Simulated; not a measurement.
## Response to strain in Ta

Consider Ta in the bcc (W type) structure (space group Im-3m, No. 229; a = 3.3206 Å; relaxed with 0.1 eV smearing). Axes: x, y, z lie along the cube axes.

Strains are applied to the cell and any free atomic positions relax; under biaxial strain the out-of-plane vector relaxes too; under stress the whole cell relaxes.

Calculations: PBE/PAW, no spin-orbit coupling, earlier PAW set.

Candidates:
(a) uniaxial strain ε_yy = +4.80 %
(b) uniaxial stress, 1 GPa tension along x
(c) biaxial strain −1.20 %, plane normal [001], relaxed out of plane
(d) tensor shear ε_yz = −2.94 %
(e) biaxial strain −4.13 %, plane normal [110], relaxed out of plane

Notes on the quantities. energy relative to the base: free energy F.

### Question
Order them by energy relative to the base, lowest first.

### Answer
(b) uniaxial stress, 1 GPa tension along x (+0.4 meV/atom), (c) biaxial strain −1.20 %, plane normal [001], relaxed out of plane (+3.9 meV/atom), (d) tensor shear ε_yz = −2.94 % (+14 meV/atom), (a) uniaxial strain ε_yy = +4.80 % (+31 meV/atom), (e) biaxial strain −4.13 %, plane normal [110], relaxed out of plane (+60 meV/atom)

Stability under load was not tested beyond the relaxation. The final runs are not spin-polarised.
